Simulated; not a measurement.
Cell and atoms of amorphous Si51N74 on silicon (111): The frame is taken from a snapshot of dynamics held at 1300 K (mean kinetic temperature of the stretch 1264 K), run with the CHGNet potential and a short-range wall. N atoms were pushed apart under 1.9 Å during the dynamics, to hinder bonds among them. The film was packed at a set density and make-up, and crystal atoms are held in the hot stages. The stretch lasted under a few ps.

```
N74Si115
1.0
    7.73575     0.00000     0.00000
    0.00000    13.39871     0.00000
    0.00000     0.00000    26.82038
Si N
115 74
Direct
  0.24324   0.07649   0.99469
  0.00791   0.33625   0.02777
  0.25908   0.56381   0.01111
  0.00992   0.83566   0.01042
  0.79979   0.00840   0.99361
  0.44777   0.34497   0.03345
  0.80085   0.59938   0.00492
  0.48048   0.84555   0.97089
  0.05343   0.99111   0.04271
  0.21056   0.23100   0.04537
  0.00699   0.48748   0.03944
  0.26902   0.76147   0.03913
  0.49266   0.04749   0.04071
  0.69645   0.23437   0.02579
  0.52633   0.54115   0.03452
  0.72655   0.78184   0.03233
  0.00000   0.00000   0.12894
  0.25000   0.25000   0.12894
  0.00000   0.50000   0.12894
  0.25000   0.75000   0.12894
  0.50000   0.00000   0.12894
  0.75000   0.25000   0.12894
  0.50000   0.50000   0.12894
  0.75000   0.75000   0.12894
  0.00000   0.16666   0.15837
  0.25000   0.41667   0.15837
  0.00000   0.66667   0.15837
  0.25000   0.91666   0.15837
  0.50000   0.16666   0.15837
  0.75000   0.41667   0.15837
  0.50000   0.66667   0.15837
  0.75000   0.91666   0.15837
  0.00000   0.16666   0.24669
  0.25000   0.41667   0.24669
  0.00000   0.66667   0.24669
  0.25000   0.91666   0.24669
  0.50000   0.16666   0.24669
  0.75000   0.41667   0.24669
  0.50000   0.66667   0.24669
  0.75000   0.91666   0.24669
  0.25000   0.08334   0.27612
  0.00000   0.33333   0.27612
  0.25000   0.58333   0.27612
  0.00000   0.83333   0.27612
  0.75000   0.08334   0.27612
  0.50000   0.33333   0.27612
  0.75000   0.58333   0.27612
  0.50000   0.83333   0.27612
  0.22658   0.07199   0.36471
  0.00866   0.30384   0.36781
  0.23364   0.53025   0.36351
  0.98902   0.81322   0.36748
  0.67949   0.05850   0.36826
  0.51634   0.29045   0.36047
  0.91477   0.57885   0.35882
  0.50103   0.81512   0.37098
  0.99010   0.97422   0.40812
  0.25039   0.23312   0.39601
  0.95469   0.45691   0.42160
  0.29272   0.71017   0.40180
  0.41505   0.98802   0.43079
  0.78930   0.20561   0.41806
  0.53084   0.47861   0.40167
  0.80659   0.70740   0.40766
  0.14137   0.15307   0.72933
  0.81196   0.40487   0.77226
  0.51063   0.78379   0.47661
  0.32715   0.27305   0.68678
  0.30563   0.95491   0.67082
  0.26495   0.36993   0.48283
  0.87474   0.87709   0.74608
  0.22120   0.83570   0.49306
  0.93306   0.94606   0.51727
  0.38316   0.10982   0.59585
  0.64951   0.38550   0.68017
  0.22536   0.73650   0.65539
  0.95125   0.41890   0.86169
  0.28268   0.13678   0.49401
  0.94606   0.30001   0.67296
  0.43794   0.92931   0.86754
  0.12431   0.87699   0.93278
  0.79939   0.64421   0.75428
  0.85457   0.28269   0.91634
  0.04676   0.79828   0.59954
  0.68178   0.95662   0.64647
  0.94909   0.50096   0.50819
  0.38434   0.47310   0.92759
  0.47112   0.56178   0.81330
  0.47282   0.29757   0.57897
  0.83359   0.34402   0.58023
  0.78628   0.16088   0.82587
  0.77775   0.79699   0.91770
  0.81339   0.72735   0.52205
  0.91393   0.59210   0.59387
  0.82258   0.02917   0.88231
  0.44768   0.81614   0.58237
  0.61664   0.13239   0.49864
  0.66453   0.65284   0.91409
  0.27508   0.85647   0.76591
  0.59790   0.78916   0.80800
  0.17620   0.31898   0.59213
  0.76028   0.74117   0.65982
  0.66963   0.34556   0.48626
  0.05104   0.61806   0.92212
  0.08618   0.99087   0.83466
  0.58067   0.00110   0.75559
  0.26952   0.28703   0.86895
  0.59459   0.40669   0.85552
  0.05858   0.56253   0.80664
  0.53322   0.25888   0.78015
  0.96273   0.12607   0.57183
  0.93551   0.07141   0.68384
  0.31456   0.12262   0.79656
  0.54280   0.62703   0.58570
  0.36955   0.64186   0.74653
  0.18466   0.35370   0.65241
  0.17810   0.08559   0.56292
  0.33806   0.89389   0.92903
  0.51799   0.54674   0.89018
  0.07223   0.90584   0.77671
  0.50818   0.31248   0.71786
  0.83820   0.58741   0.93785
  0.99349   0.43770   0.80038
  0.24531   0.82629   0.55919
  0.91794   0.18679   0.71396
  0.07511   0.92194   0.47013
  0.30355   0.02445   0.84586
  0.28775   0.72218   0.46666
  0.95267   0.62787   0.53558
  0.87066   0.26428   0.97577
  0.93716   0.46001   0.57956
  0.82884   0.08131   0.41740
  0.24314   0.58502   0.95175
  0.64770   0.34537   0.55315
  0.05202   0.68025   0.62499
  0.77815   0.38543   0.89192
  0.57634   0.95098   0.37732
  0.87671   0.75912   0.72285
  0.47660   0.41338   0.46832
  0.93192   0.07779   0.81770
  0.83141   0.27834   0.06782
  0.65000   0.95011   0.88229
  0.98210   0.26645   0.56527
  0.55275   0.67382   0.77776
  0.12974   0.46094   0.46957
  0.75313   0.16652   0.88841
  0.68671   0.89806   0.78379
  0.17053   0.06107   0.68889
  0.41259   0.41719   0.98362
  0.36472   0.40465   0.86708
  0.12758   0.85565   0.65428
  0.99838   0.76073   0.92734
  0.71063   0.63542   0.62017
  0.05249   0.31148   0.87672
  0.78922   0.99165   0.71318
  0.65014   0.11263   0.01217
  0.62652   0.83726   0.64031
  0.41759   0.94339   0.72173
  0.79140   0.47301   0.47274
  0.22066   0.24780   0.46852
  0.61902   0.92468   0.00779
  0.29732   0.75050   0.72004
  0.36554   0.23635   0.81605
  0.41367   0.23195   0.62423
  0.80159   0.05532   0.53010
  0.47831   0.17141   0.54145
  0.00313   0.95841   0.89021
  0.85465   0.41278   0.70461
  0.76740   0.30139   0.63683
  0.52602   0.44371   0.07438
  0.45770   0.08400   0.46400
  0.60747   0.45340   0.79587
  0.02579   0.55872   0.86469
  0.60920   0.18737   0.37057
  0.74506   0.27774   0.79700
  0.74455   0.75833   0.46232
  0.25204   0.55975   0.78404
  0.59139   0.71391   0.53847
  0.29519   0.35659   0.54927
  0.89353   0.83380   0.55618
  0.70697   0.73119   0.86361
  0.85194   0.05683   0.62430
  0.47335   0.00516   0.62445
  0.75136   0.23354   0.47765
  0.41218   0.89342   0.47963
  0.38819   0.83193   0.81758
  0.57321   0.10919   0.78734
  0.40990   0.70053   0.61509
  0.60778   0.74655   0.95536
```

The numbers are results of PBE, scalar-relativistic without spin-orbit coupling (plane waves to 420 eV, PAW), not measurements. Sampling: a 2×1×1 Γ-centred mesh; Fermi-Dirac width 0.1 eV; no spin polarisation.

What static pressure (without the ions' kinetic part) does the frame have on this sampling and cutoff?

1.49 GPa

Predict the force on each atom.


```json
[
 {"atom": "Si1", "Fx": "0.10", "Fy": "1.36", "Fz": "-0.09"},
 {"atom": "Si2", "Fx": "-4.10", "Fy": "-5.84", "Fz": "-1.38"},
 {"atom": "Si3", "Fx": "-1.09", "Fy": "1.92", "Fz": "4.02"},
 {"atom": "Si4", "Fx": "0.48", "Fy": "0.27", "Fz": "0.39"},
 {"atom": "Si5", "Fx": "-0.75", "Fy": "0.91", "Fz": "-1.05"},
 {"atom": "Si6", "Fx": "0.76", "Fy": "-2.05", "Fz": "0.64"},
 {"atom": "Si7", "Fx": "-0.38", "Fy": "0.08", "Fz": "0.77"},
 {"atom": "Si8", "Fx": "-1.39", "Fy": "0.95", "Fz": "3.29"},
 {"atom": "Si9", "Fx": "-0.96", "Fy": "0.14", "Fz": "1.23"},
 {"atom": "Si10", "Fx": "2.56", "Fy": "-1.01", "Fz": "-0.47"},
 {"atom": "Si11", "Fx": "0.15", "Fy": "4.92", "Fz": "1.53"},
 {"atom": "Si12", "Fx": "-0.13", "Fy": "-0.93", "Fz": "-0.73"},
 {"atom": "Si13", "Fx": "-0.91", "Fy": "-2.46", "Fz": "0.26"},
 {"atom": "Si14", "Fx": "0.07", "Fy": "0.76", "Fz": "-3.81"},
 {"atom": "Si15", "Fx": "1.51", "Fy": "0.55", "Fz": "-1.65"},
 {"atom": "Si16", "Fx": "1.34", "Fy": "-0.76", "Fz": "1.09"},
 {"atom": "Si17", "Fx": "0.12", "Fy": "0.14", "Fz": "0.02"},
 {"atom": "Si18", "Fx": "-0.29", "Fy": "-0.18", "Fz": "0.84"},
 {"atom": "Si19", "Fx": "-0.07", "Fy": "-0.28", "Fz": "-0.03"},
 {"atom": "Si20", "Fx": "0.28", "Fy": "0.45", "Fz": "-0.40"},
 {"atom": "Si21", "Fx": "0.04", "Fy": "0.36", "Fz": "-0.44"},
 {"atom": "Si22", "Fx": "1.61", "Fy": "1.08", "Fz": "0.14"},
 {"atom": "Si23", "Fx": "0.03", "Fy": "-0.37", "Fz": "3.45"},
 {"atom": "Si24", "Fx": "-0.36", "Fy": "0.71", "Fz": "-0.74"},
 {"atom": "Si25", "Fx": "-0.03", "Fy": "-0.12", "Fz": "0.71"},
 {"atom": "Si26", "Fx": "-0.19", "Fy": "0.08", "Fz": "0.32"},
 {"atom": "Si27", "Fx": "0.11", "Fy": "-0.03", "Fz": "-0.57"},
 {"atom": "Si28", "Fx": "-0.09", "Fy": "-0.01", "Fz": "0.08"},
 {"atom": "Si29", "Fx": "-0.29", "Fy": "-0.33", "Fz": "-0.39"},
 {"atom": "Si30", "Fx": "-0.10", "Fy": "0.23", "Fz": "1.03"},
 {"atom": "Si31", "Fx": "0.09", "Fy": "0.20", "Fz": "-0.72"},
 {"atom": "Si32", "Fx": "0.10", "Fy": "-0.15", "Fz": "-0.06"},
 {"atom": "Si33", "Fx": "-0.12", "Fy": "-0.02", "Fz": "0.16"},
 {"atom": "Si34", "Fx": "0.01", "Fy": "0.05", "Fz": "0.02"},
 {"atom": "Si35", "Fx": "-0.02", "Fy": "0.01", "Fz": "0.01"},
 {"atom": "Si36", "Fx": "0.10", "Fy": "0.01", "Fz": "0.17"},
 {"atom": "Si37", "Fx": "0.32", "Fy": "0.31", "Fz": "-0.09"},
 {"atom": "Si38", "Fx": "0.18", "Fy": "0.02", "Fz": "0.16"},
 {"atom": "Si39", "Fx": "-0.16", "Fy": "-0.09", "Fz": "0.37"},
 {"atom": "Si40", "Fx": "0.00", "Fy": "0.17", "Fz": "-0.01"},
 {"atom": "Si41", "Fx": "-0.08", "Fy": "-0.33", "Fz": "0.07"},
 {"atom": "Si42", "Fx": "-0.20", "Fy": "-0.24", "Fz": "0.75"},
 {"atom": "Si43", "Fx": "0.23", "Fy": "-0.41", "Fz": "0.35"},
 {"atom": "Si44", "Fx": "-0.10", "Fy": "-0.23", "Fz": "0.58"},
 {"atom": "Si45", "Fx": "-0.03", "Fy": "-0.72", "Fz": "0.97"},
 {"atom": "Si46", "Fx": "-0.12", "Fy": "-0.20", "Fz": "-0.38"},
 {"atom": "Si47", "Fx": "0.63", "Fy": "-0.31", "Fz": "0.44"},
 {"atom": "Si48", "Fx": "-0.05", "Fy": "-0.51", "Fz": "0.82"},
 {"atom": "Si49", "Fx": "-0.67", "Fy": "-1.16", "Fz": "1.90"},
 {"atom": "Si50", "Fx": "-1.99", "Fy": "1.16", "Fz": "0.73"},
 {"atom": "Si51", "Fx": "0.64", "Fy": "1.74", "Fz": "-0.25"},
 {"atom": "Si52", "Fx": "0.99", "Fy": "0.60", "Fz": "-0.30"},
 {"atom": "Si53", "Fx": "1.07", "Fy": "1.49", "Fz": "-2.50"},
 {"atom": "Si54", "Fx": "-3.05", "Fy": "5.09", "Fz": "-0.37"},
 {"atom": "Si55", "Fx": "-0.46", "Fy": "-0.45", "Fz": "0.71"},
 {"atom": "Si56", "Fx": "2.46", "Fy": "1.23", "Fz": "-2.06"},
 {"atom": "Si57", "Fx": "0.94", "Fy": "1.52", "Fz": "-0.83"},
 {"atom": "Si58", "Fx": "0.22", "Fy": "0.21", "Fz": "0.88"},
 {"atom": "Si59", "Fx": "0.29", "Fy": "-1.20", "Fz": "-1.73"},
 {"atom": "Si60", "Fx": "-2.04", "Fy": "-0.33", "Fz": "-0.73"},
 {"atom": "Si61", "Fx": "-0.48", "Fy": "-3.67", "Fz": "-4.14"},
 {"atom": "Si62", "Fx": "1.57", "Fy": "0.54", "Fz": "-4.83"},
 {"atom": "Si63", "Fx": "-0.56", "Fy": "-1.78", "Fz": "1.10"},
 {"atom": "Si64", "Fx": "-1.02", "Fy": "0.71", "Fz": "-3.02"},
 {"atom": "Si65", "Fx": "2.06", "Fy": "3.01", "Fz": "1.35"},
 {"atom": "Si66", "Fx": "-0.39", "Fy": "-0.75", "Fz": "-3.18"},
 {"atom": "Si67", "Fx": "2.11", "Fy": "-4.71", "Fz": "-0.52"},
 {"atom": "Si68", "Fx": "-0.11", "Fy": "0.21", "Fz": "-1.03"},
 {"atom": "Si69", "Fx": "-2.65", "Fy": "1.84", "Fz": "-2.78"},
 {"atom": "Si70", "Fx": "3.69", "Fy": "-0.01", "Fz": "1.34"},
 {"atom": "Si71", "Fx": "-0.42", "Fy": "1.76", "Fz": "1.69"},
 {"atom": "Si72", "Fx": "-0.21", "Fy": "-0.79", "Fz": "1.10"},
 {"atom": "Si73", "Fx": "-1.77", "Fy": "0.65", "Fz": "1.64"},
 {"atom": "Si74", "Fx": "-0.43", "Fy": "0.39", "Fz": "-1.30"},
 {"atom": "Si75", "Fx": "-0.78", "Fy": "0.71", "Fz": "-2.38"},
 {"atom": "Si76", "Fx": "4.25", "Fy": "-2.48", "Fz": "3.58"},
 {"atom": "Si77", "Fx": "4.63", "Fy": "3.17", "Fz": "-0.70"},
 {"atom": "Si78", "Fx": "-0.95", "Fy": "0.32", "Fz": "1.98"},
 {"atom": "Si79", "Fx": "0.23", "Fy": "1.49", "Fz": "2.98"},
 {"atom": "Si80", "Fx": "-0.20", "Fy": "0.54", "Fz": "1.11"},
 {"atom": "Si81", "Fx": "-3.89", "Fy": "0.17", "Fz": "0.87"},
 {"atom": "Si82", "Fx": "1.02", "Fy": "-0.57", "Fz": "-1.56"},
 {"atom": "Si83", "Fx": "1.81", "Fy": "-5.44", "Fz": "-1.08"},
 {"atom": "Si84", "Fx": "0.63", "Fy": "3.32", "Fz": "-3.18"},
 {"atom": "Si85", "Fx": "0.83", "Fy": "3.64", "Fz": "-0.88"},
 {"atom": "Si86", "Fx": "4.17", "Fy": "1.57", "Fz": "5.02"},
 {"atom": "Si87", "Fx": "-1.48", "Fy": "0.97", "Fz": "-0.13"},
 {"atom": "Si88", "Fx": "0.56", "Fy": "-2.31", "Fz": "2.37"},
 {"atom": "Si89", "Fx": "2.64", "Fy": "1.97", "Fz": "-6.20"},
 {"atom": "Si90", "Fx": "-1.76", "Fy": "3.10", "Fz": "3.29"},
 {"atom": "Si91", "Fx": "-2.48", "Fy": "3.09", "Fz": "-1.39"},
 {"atom": "Si92", "Fx": "3.12", "Fy": "5.40", "Fz": "-1.52"},
 {"atom": "Si93", "Fx": "-0.55", "Fy": "0.48", "Fz": "-0.32"},
 {"atom": "Si94", "Fx": "-0.36", "Fy": "-1.68", "Fz": "2.61"},
 {"atom": "Si95", "Fx": "-1.94", "Fy": "0.50", "Fz": "3.47"},
 {"atom": "Si96", "Fx": "2.07", "Fy": "-2.10", "Fz": "0.75"},
 {"atom": "Si97", "Fx": "4.79", "Fy": "-1.77", "Fz": "0.69"},
 {"atom": "Si98", "Fx": "-3.15", "Fy": "-6.17", "Fz": "-2.68"},
 {"atom": "Si99", "Fx": "-0.20", "Fy": "-0.51", "Fz": "-3.35"},
 {"atom": "Si100", "Fx": "0.60", "Fy": "-0.35", "Fz": "2.57"},
 {"atom": "Si101", "Fx": "-5.07", "Fy": "-0.53", "Fz": "1.91"},
 {"atom": "Si102", "Fx": "0.40", "Fy": "-0.76", "Fz": "1.01"},
 {"atom": "Si103", "Fx": "-3.07", "Fy": "7.01", "Fz": "1.35"},
 {"atom": "Si104", "Fx": "-0.80", "Fy": "2.13", "Fz": "-1.02"},
 {"atom": "Si105", "Fx": "0.36", "Fy": "-0.37", "Fz": "-2.32"},
 {"atom": "Si106", "Fx": "2.46", "Fy": "-2.08", "Fz": "-1.20"},
 {"atom": "Si107", "Fx": "-0.22", "Fy": "-0.31", "Fz": "1.89"},
 {"atom": "Si108", "Fx": "-1.08", "Fy": "1.31", "Fz": "1.85"},
 {"atom": "Si109", "Fx": "-3.55", "Fy": "0.82", "Fz": "-3.18"},
 {"atom": "Si110", "Fx": "1.77", "Fy": "-0.38", "Fz": "-4.14"},
 {"atom": "Si111", "Fx": "-1.39", "Fy": "-1.37", "Fz": "-0.01"},
 {"atom": "Si112", "Fx": "-0.60", "Fy": "-0.11", "Fz": "-2.37"},
 {"atom": "Si113", "Fx": "1.98", "Fy": "-3.28", "Fz": "1.49"},
 {"atom": "Si114", "Fx": "-3.00", "Fy": "-2.50", "Fz": "-2.83"},
 {"atom": "Si115", "Fx": "-1.80", "Fy": "0.06", "Fz": "-6.05"},
 {"atom": "N116", "Fx": "-2.90", "Fy": "-1.29", "Fz": "1.75"},
 {"atom": "N117", "Fx": "0.63", "Fy": "0.96", "Fz": "-0.10"},
 {"atom": "N118", "Fx": "1.76", "Fy": "-0.20", "Fz": "-3.34"},
 {"atom": "N119", "Fx": "2.62", "Fy": "2.56", "Fz": "-1.65"},
 {"atom": "N120", "Fx": "0.32", "Fy": "0.30", "Fz": "1.18"},
 {"atom": "N121", "Fx": "-0.30", "Fy": "-1.19", "Fz": "2.11"},
 {"atom": "N122", "Fx": "-0.97", "Fy": "0.32", "Fz": "2.56"},
 {"atom": "N123", "Fx": "-0.78", "Fy": "-0.69", "Fz": "-0.83"},
 {"atom": "N124", "Fx": "-3.33", "Fy": "0.38", "Fz": "-1.44"},
 {"atom": "N125", "Fx": "2.57", "Fy": "0.65", "Fz": "-0.83"},
 {"atom": "N126", "Fx": "-2.31", "Fy": "0.91", "Fz": "0.02"},
 {"atom": "N127", "Fx": "-1.53", "Fy": "1.39", "Fz": "-2.35"},
 {"atom": "N128", "Fx": "0.67", "Fy": "0.31", "Fz": "0.43"},
 {"atom": "N129", "Fx": "-1.10", "Fy": "0.22", "Fz": "-3.38"},
 {"atom": "N130", "Fx": "0.13", "Fy": "1.27", "Fz": "3.34"},
 {"atom": "N131", "Fx": "0.58", "Fy": "1.50", "Fz": "-1.74"},
 {"atom": "N132", "Fx": "0.48", "Fy": "-3.36", "Fz": "-0.30"},
 {"atom": "N133", "Fx": "-0.95", "Fy": "-1.12", "Fz": "-5.17"},
 {"atom": "N134", "Fx": "-0.61", "Fy": "0.83", "Fz": "-3.37"},
 {"atom": "N135", "Fx": "-0.36", "Fy": "-0.84", "Fz": "0.68"},
 {"atom": "N136", "Fx": "-5.69", "Fy": "2.27", "Fz": "-0.75"},
 {"atom": "N137", "Fx": "-2.21", "Fy": "-1.80", "Fz": "2.76"},
 {"atom": "N138", "Fx": "-1.79", "Fy": "-0.55", "Fz": "-1.45"},
 {"atom": "N139", "Fx": "0.08", "Fy": "-1.46", "Fz": "-1.53"},
 {"atom": "N140", "Fx": "1.48", "Fy": "-2.26", "Fz": "0.45"},
 {"atom": "N141", "Fx": "0.87", "Fy": "0.12", "Fz": "1.98"},
 {"atom": "N142", "Fx": "-1.35", "Fy": "-0.65", "Fz": "-0.03"},
 {"atom": "N143", "Fx": "3.71", "Fy": "-4.90", "Fz": "-0.25"},
 {"atom": "N144", "Fx": "1.73", "Fy": "-0.89", "Fz": "2.59"},
 {"atom": "N145", "Fx": "-3.75", "Fy": "1.87", "Fz": "0.50"},
 {"atom": "N146", "Fx": "0.94", "Fy": "0.13", "Fz": "0.15"},
 {"atom": "N147", "Fx": "1.14", "Fy": "-2.10", "Fz": "-0.30"},
 {"atom": "N148", "Fx": "-2.21", "Fy": "-2.83", "Fz": "-2.63"},
 {"atom": "N149", "Fx": "0.03", "Fy": "1.78", "Fz": "-2.89"},
 {"atom": "N150", "Fx": "1.30", "Fy": "-0.67", "Fz": "1.87"},
 {"atom": "N151", "Fx": "2.06", "Fy": "1.51", "Fz": "-0.52"},
 {"atom": "N152", "Fx": "1.21", "Fy": "-1.80", "Fz": "-1.28"},
 {"atom": "N153", "Fx": "7.08", "Fy": "-0.05", "Fz": "3.07"},
 {"atom": "N154", "Fx": "-0.39", "Fy": "-0.84", "Fz": "1.44"},
 {"atom": "N155", "Fx": "-1.11", "Fy": "-1.73", "Fz": "-1.43"},
 {"atom": "N156", "Fx": "1.59", "Fy": "0.14", "Fz": "0.45"},
 {"atom": "N157", "Fx": "0.55", "Fy": "-0.55", "Fz": "-0.30"},
 {"atom": "N158", "Fx": "0.41", "Fy": "-0.77", "Fz": "4.01"},
 {"atom": "N159", "Fx": "-2.12", "Fy": "-3.60", "Fz": "-2.41"},
 {"atom": "N160", "Fx": "0.06", "Fy": "-0.51", "Fz": "-2.43"},
 {"atom": "N161", "Fx": "-1.11", "Fy": "-1.15", "Fz": "0.18"},
 {"atom": "N162", "Fx": "-1.16", "Fy": "0.27", "Fz": "0.83"},
 {"atom": "N163", "Fx": "-2.05", "Fy": "2.03", "Fz": "1.51"},
 {"atom": "N164", "Fx": "-2.96", "Fy": "-4.03", "Fz": "5.45"},
 {"atom": "N165", "Fx": "1.40", "Fy": "0.00", "Fz": "-1.16"},
 {"atom": "N166", "Fx": "-2.04", "Fy": "0.49", "Fz": "2.22"},
 {"atom": "N167", "Fx": "1.89", "Fy": "-1.55", "Fz": "0.46"},
 {"atom": "N168", "Fx": "-0.28", "Fy": "-1.49", "Fz": "3.56"},
 {"atom": "N169", "Fx": "-0.02", "Fy": "-0.23", "Fz": "0.57"},
 {"atom": "N170", "Fx": "-0.24", "Fy": "-2.06", "Fz": "-2.27"},
 {"atom": "N171", "Fx": "1.86", "Fy": "2.34", "Fz": "0.85"},
 {"atom": "N172", "Fx": "0.39", "Fy": "1.05", "Fz": "0.57"},
 {"atom": "N173", "Fx": "0.02", "Fy": "-1.35", "Fz": "5.71"},
 {"atom": "N174", "Fx": "4.15", "Fy": "-4.56", "Fz": "2.89"},
 {"atom": "N175", "Fx": "0.06", "Fy": "1.18", "Fz": "0.13"},
 {"atom": "N176", "Fx": "-0.41", "Fy": "0.68", "Fz": "1.85"},
 {"atom": "N177", "Fx": "6.12", "Fy": "1.97", "Fz": "-0.27"},
 {"atom": "N178", "Fx": "-1.12", "Fy": "2.60", "Fz": "-1.01"},
 {"atom": "N179", "Fx": "2.98", "Fy": "0.90", "Fz": "-1.73"},
 {"atom": "N180", "Fx": "0.04", "Fy": "0.91", "Fz": "-1.55"},
 {"atom": "N181", "Fx": "-0.67", "Fy": "0.98", "Fz": "-0.54"},
 {"atom": "N182", "Fx": "0.52", "Fy": "-0.11", "Fz": "0.72"},
 {"atom": "N183", "Fx": "-1.15", "Fy": "0.19", "Fz": "1.40"},
 {"atom": "N184", "Fx": "-1.03", "Fy": "-1.19", "Fz": "0.16"},
 {"atom": "N185", "Fx": "1.66", "Fy": "2.91", "Fz": "-1.12"},
 {"atom": "N186", "Fx": "0.81", "Fy": "0.66", "Fz": "2.50"},
 {"atom": "N187", "Fx": "-0.31", "Fy": "1.20", "Fz": "-0.35"},
 {"atom": "N188", "Fx": "-5.02", "Fy": "2.92", "Fz": "3.39"},
 {"atom": "N189", "Fx": "0.87", "Fy": "-0.41", "Fz": "-0.43"}
]
```
(forces in eV/Å)
